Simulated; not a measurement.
**Worked sum: formation energy of GaAs (CsCl type, Pm-3m) from the elements**

This concerns the formation energy of GaAs (CsCl type, Pm-3m) from the elements. Reaction: Ga (Cmce) + As (R-3m) → GaAs (CsCl type). A negative value means that the right-hand side lies lower. The value is per atom of the solid.

GaAs (CsCl type, Pm-3m), 2 atoms in the cell; this is a structure built by hand that this text hasn't matched to a measured one. Conventional cell: a = b = c = 3.3172 Å, α = β = γ = 90.00°.

The program with PAW potentials; structures come from PBE+D3(BJ) relaxations, nuclei static, no net charge. The program runs with its default PAW set. Other levels take these structures. The lattices are those relaxed with PBE+D3(BJ), so at other levels the solids can be strained, which adds to the spread.

Total energies of the cells in eV, at zero smearing width. They compare only within one column; the weights balance every element.

```tsv
cell	atoms	weight	r2SCAN+D4	RPBE
GaAs (CsCl type)	2	+4	-8654.54029	-8650.14099
Ga (Cmce)	4	−1	-15161.69012	-15154.31968
As (R-3m)	2	−2	-9729.42209	-9723.88563
```

r2SCAN+D4: 4 × (-8654.54029) − (-15161.69012) − 2 × (-9729.42209) = 2.373 eV; dividing by 8 atoms gives 0.30 eV/atom.

RPBE: 4 × (-8650.14099) − (-15154.31968) − 2 × (-9723.88563) = 1.527 eV; dividing by 8 atoms gives 0.19 eV/atom.

What follows from the r2SCAN+D4 value: A formula unit of GaAs has 2 atoms, so it forms with 0.2966 × 2 = 0.593 eV, or 57.2 kJ/mol at 96.485 kJ/mol per eV.
